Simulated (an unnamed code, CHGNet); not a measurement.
For Na₂PdC₂ (P-3m1, No. 164, 5 atoms in the cell; start mp-4823), the machine-learned potential CHGNet 0.3.0 (trained on PBE and PBE+U data) gives:

lattice parameter a: 4.548 Å
lattice parameter c: 5.305 Å

Q: What does PBEsol (unnamed code, PAW) give for the same quantities?

A: 
- lattice constant a: 4.453 Å (shrinks by 2.1 %)
- lattice parameter c: 5.215 Å (shrinks by 1.7 %)

Changes are worked out from the printed values.

Unless a cell is named, each level is at its own relaxed cell (CHGNet 0.3.0 19.00, PBEsol 17.91 Å³/atom).

Caveats: the relaxation could not lower the start's symmetry, so the cell can be a saddle point above a distorted one (CHGNet 0.3.0, PBEsol). The unnamed code's density-functional and Hartree–Fock values are scalar-relativistic unless marked +SOC, with PAW data made under PBE.

A start named mp-… is a Materials Project structure, which need not be a measured phase.
